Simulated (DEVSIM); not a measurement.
Structure: TiN/Al2O3/n-Ge capacitor, at 400 K.

```
layer (left to right)  material  thickness (nm)  Nd (cm⁻³)
---------------------  --------  --------------  ---------
1                         Al2O3            4.20          -
2                            Ge            5200     1.3e16
```

Metal gate on the left, work function 4.7 eV. Fixed charge at the semiconductor interface 0 cm⁻² (in units of +e); no interface traps.

This is a model device: material constants are rounded textbook-type values typed into the input, and sizes, dopings and lifetimes were drawn at random. Values at 300 K; Nc and Nv go as T^1.5, mobilities as T to minus their exponent, the gap by Varshni's rule with the affinity fixed.

```tsv
parameter	Al2O3	Ge
gap (eV)	6.8	0.664
affinity (eV)	1.35	4
permittivity	9	16
Nc (cm⁻³)	-	1.04e19
Nv (cm⁻³)	-	6e18
Varshni α (eV/K)	-	0.000477
Varshni β (K)	-	235
```

DEVSIM, 1D Poisson equation in equilibrium, Boltzmann statistics, complete ionisation; no quantum confinement or tunnelling. Metal contacts follow the ideal Schottky-Mott rule: no Fermi-level pinning, no interface dipoles.

Q: Tabulate band edges, carrier densities and field at 0.25 V on the gate.

A: Energies count from the Fermi level of the right contact; mesh points crowd at the junctions.

| x (μm) | Ec (eV) | Ev (eV) | n (cm⁻³) | p (cm⁻³) | field (V/cm) |
|---|---|---|---|---|---|
| 0.000 | 3.100 | -3.700 | < 1e2 | < 1e2 | -47000 |
| 0.001086 | 3.095 | -3.705 | < 1e2 | < 1e2 | -47000 |
| 0.002569 | 3.088 | -3.712 | < 1e2 | < 1e2 | -47000 |
| 0.003811 | 3.082 | -3.718 | < 1e2 | < 1e2 | -47000 |
| 0.005404 | 0.427 | -0.197 | 6.7e13 | 3.0e16 | -26000 |
| 0.008194 | 0.420 | -0.204 | 8.2e13 | 2.5e16 | -25000 |
| 0.01466 | 0.405 | -0.219 | 1.3e14 | 1.6e16 | -22000 |
| 0.03628 | 0.363 | -0.261 | 4.3e14 | 4.8e15 | -17000 |
| 0.07550 | 0.310 | -0.314 | 2.0e15 | 1.0e15 | -11000 |
| 0.1610 | 0.259 | -0.365 | 8.8e15 | 2.3e14 | -2700 |
| 0.3593 | 0.245 | -0.379 | 1.3e16 | 1.6e14 | -49 |
| 1.022 | 0.245 | -0.379 | 1.3e16 | 1.5e14 | ≈ 0 |
| 2.224 | 0.245 | -0.379 | 1.3e16 | 1.5e14 | ≈ 0 |
| 3.792 | 0.245 | -0.379 | 1.3e16 | 1.5e14 | ≈ 0 |
| 4.711 | 0.245 | -0.379 | 1.3e16 | 1.5e14 | ≈ 0 |
| 4.986 | 0.245 | -0.379 | 1.3e16 | 1.5e14 | ≈ 0 |
| 5.105 | 0.245 | -0.379 | 1.3e16 | 1.5e14 | ≈ 0 |
| 5.159 | 0.245 | -0.379 | 1.3e16 | 1.5e14 | ≈ 0 |
| 5.189 | 0.245 | -0.379 | 1.3e16 | 1.5e14 | ≈ 0 |
| 5.198 | 0.245 | -0.379 | 1.3e16 | 1.5e14 | ≈ 0 |
| 5.202 | 0.245 | -0.379 | 1.3e16 | 1.5e14 | ≈ 0 |
| 5.204 | 0.245 | -0.379 | 1.3e16 | 1.5e14 | ≈ 0 |
